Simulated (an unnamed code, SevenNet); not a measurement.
**How the bulk modulus B0 of cubic perovskite CsPbF₃ moves with the method**

No measured value is used here.

```tsv
level (code)	value (GPa)	cell (Å³/atom)
SevenNet-l3i5 (SevenNet)	41.1	23.53
LDA (unnamed code)	53.1	21.15
PBE (unnamed code)	38.9	23.62
PBEsol (unnamed code)	?	22.32
PBE0 (unnamed code)	41.9	23.03
```

Task: What belongs in the gaps?

Result: 
- PBEsol (unnamed code), value (GPa): 44.5

Density-functional levels without +SOC have no spin–orbit coupling. SevenNet-l3i5, LDA, PBE, PBEsol, PBE0: the relaxation could not lower the start's symmetry, so the cell can be a saddle point above a distorted one. Each level is taken at its own relaxed cell. Cutoffs and k meshes differ between the levels. The unnamed code's density-functional and Hartree–Fock values are scalar-relativistic unless marked +SOC, with PAW data made under PBE.

Machine-learned potentials (SevenNet-l3i5) are trained on DFT data, which may include these solids.
